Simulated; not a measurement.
LiNbO3, response to strain

The reference is LiNbO3 (space group R3c, No. 161).

```xyz
10
Lattice="2.5673 1.4822 4.6080 -2.5673 1.4822 4.6080 0.0000 -2.9645 4.6080" Properties=species:S:1:pos:R:3 pbc="T T T"
Li     0.0000     0.0000     3.8815
Li     0.0000     0.0000    10.7936
Nb     0.0000     0.0000    13.8019
Nb     0.0000     0.0000     6.8898
O     -0.6435    -1.4348     5.4740
O      1.5643     0.1601     5.4740
O     -0.9208     1.2747     5.4740
O     -1.6465    -0.2076     7.7780
O      0.6435     1.5297     7.7780
O      1.0030    -1.3222     7.7780
```

Cartesian axes are those of the cell as printed.

Strains are applied to the cell and any free atomic positions relax.

Computed with PBEsol, no spin-orbit coupling.

Candidates:
(a) uniaxial strain ε_xx = −2.25 %
(b) uniaxial strain ε_xx = −0.75 %
(c) uniaxial strain ε_xx = −1.50 %

Notes on the quantities. energy relative to the base: free energy F.

Order them by energy relative to the base, highest first.

(a) uniaxial strain ε_xx = −2.25 % (+3.4 meV/atom), (c) uniaxial strain ε_xx = −1.50 % (+1.5 meV/atom), (b) uniaxial strain ε_xx = −0.75 % (+0.4 meV/atom)

Whether these cells are dynamically stable was not tested.
